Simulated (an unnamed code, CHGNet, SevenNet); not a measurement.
## SiNi2 (P6₃/mmc, No. 194, 6 atoms in the cell; start mp-507; a measured phase of this formula has another space group): properties by level of theory

| level (code) | lattice constant a (Å) | lattice parameter c (Å) |
|---|---|---|
| CHGNet 0.3.0 | ___ | 4.950 |
| SevenNet-l3i5 | 3.909 | ___ |
| PBEsol (unnamed code) | 3.869 | 4.917 |
| PBE-D3(BJ) (unnamed code) | 3.871 | 4.917 |

Problem. Some entries are withheld; supply them.

Solution. 
- CHGNet 0.3.0, lattice constant a (Å): 3.913
- SevenNet-l3i5, lattice parameter c (Å): 4.971

Caveats: the relaxation could not lower the start's symmetry, so the cell can be a saddle point above a distorted one (CHGNet 0.3.0, SevenNet-l3i5, PBEsol, PBE-D3(BJ)). The unnamed code's density-functional and Hartree–Fock values are scalar-relativistic unless marked +SOC, with PAW data made under PBE.

The crystal itself was run without spin with PBEsol, PBE-D3(BJ); a magnetic state was not tried in these runs.

Static lattice: no zero-point or thermal effects.

A start named mp-… is a Materials Project structure, which need not be a measured phase.

The unnamed code is a program for electronic structure.
